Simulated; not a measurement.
Starting structure for the (111) surface of germanium, C on one of 1 surface atoms, Cl on every dangling bond (bottom of the slab: built like the top, H on every dangling bond, free).

```
CELL_PARAMETERS angstrom
      4.07294     0.00000     0.00000
     -2.03647     3.52727     0.00000
      0.00000     0.00000    30.50000
ATOMIC_POSITIONS crystal
  Ge 0.00000 0.00000 0.31938
  Ge 0.33333 0.66667 0.34663
  Ge 0.33333 0.66667 0.42841
  Ge 0.66667 0.33333 0.45567
  Ge 0.66667 0.33333 0.53744
  Ge 0.00000 0.00000 0.56470
  Ge 0.00000 0.00000 0.64648
  C  0.33333 0.66667 0.67374
  H  0.00000 0.00000 0.26790
  Cl 0.33333 0.66667 0.73210
```

Level of theory: PBE (plane waves to 420 eV, PAW).

Set-up: 10 atoms, 14.2 Å thick at the start with caps and adatoms; mesh 8x8x1; 0.025 eV smearing; dipole correction on; 2 atoms held, the rest relaxed; held to the start's symmetry, so lower structures may exist; no spin (no spin-polarised run to compare, though such a face may carry moments), no spin-orbit, no U. Held atoms (counted from 1): 4, 5.

Task: Which atoms move most when this structure relaxes, how far, and what energy is gained?

Result: the energy falls by 0.18 eV. In PBE it lies 0.74 eV a 1x1 cell over the lowest computed structure of the same composition (C on one of 1 atoms under the surface, Cl on every dangling bond). Moves over a fifth of the largest (Å, atoms counted from 1):

```csv
atom,Δx,Δy,Δz
Cl10,0.00,0.00,-0.19
C8,0.00,0.00,-0.18
H9,0.00,0.00,0.06
Ge1,0.00,0.00,0.05
```

Path of the relaxation:

```tsv
step	E − E_final (eV)	largest force component (eV/Å)
1	0.179	1.673
2	0.125	1.357
3	0.004	0.158
4	0.001	0.088
5	0.000	0.014
```
